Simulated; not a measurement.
```cif
data_Ru2
_chemical_formula_sum 'Ru2'
_space_group_name_H-M_alt 'P 1'
_space_group_IT_number 1
_cell_length_a 2.72214
_cell_length_b 2.72214
_cell_length_c 4.29132
_cell_angle_alpha 90.000
_cell_angle_beta 90.000
_cell_angle_gamma 120.000
loop_
_space_group_symop_operation_xyz
  'x, y, z'
loop_
_atom_site_label
_atom_site_type_symbol
_atom_site_fract_x
_atom_site_fract_y
_atom_site_fract_z
_atom_site_occupancy
Ru1 Ru 0.33333 0.66667 0.25000 1
Ru2 Ru 0.66667 0.33333 0.75000 1
```

Ru (P6_3/mmc), PBE, DFPT electron-phonon coupling, linearised Boltzmann equation (plane waves, PAW, scalar-relativistic): the phonon-limited resistivity at 300 K is 7.46 μΩ·cm (x, the basal plane), 7.46 μΩ·cm (y, the basal plane), 5.71 μΩ·cm (z, c). Third figures are kept for the arithmetic.

Question: Bound the resistivity of a random, dense polycrystal without boundary scattering, and give the anisotropy.

Answer: Largest over smallest: 1.31. Upper bound, grains in series: (7.46 + 7.46 + 5.71)/3 = 6.9 μΩ·cm. Lower bound, grains side by side: 3/Σ(1/ρ) = 6.8 μΩ·cm. The best single-crystal direction lies 16 % under the lower bound.

Question: The current-weighted mean free path is 8.59 nm along x and 8.12 nm along z. How does ρ₀ℓ differ between these directions?

Answer: x: 7.46 × 8.59 = 6.4×10⁻¹⁶ Ω·m²; z: 5.71 × 8.12 = 4.6×10⁻¹⁶ Ω·m², a ratio of 1.38. The size effect in a wire also hangs on the velocities towards its walls, so the isotropic formulas don't carry over to this crystal.

A metal at this level (no band gap). Only scattering by harmonic phonons is included (no impurities, grain boundaries, electron-electron scattering or thermal expansion). Spin-orbit coupling is left out. Halving the electron mesh (36x36x20) moves the resistivity by up to 5 % at 300 K, the mean free path by up to 5 %. Smearing 0.20 eV; phonons on a 6x6x3 q mesh, which this run doesn't test.
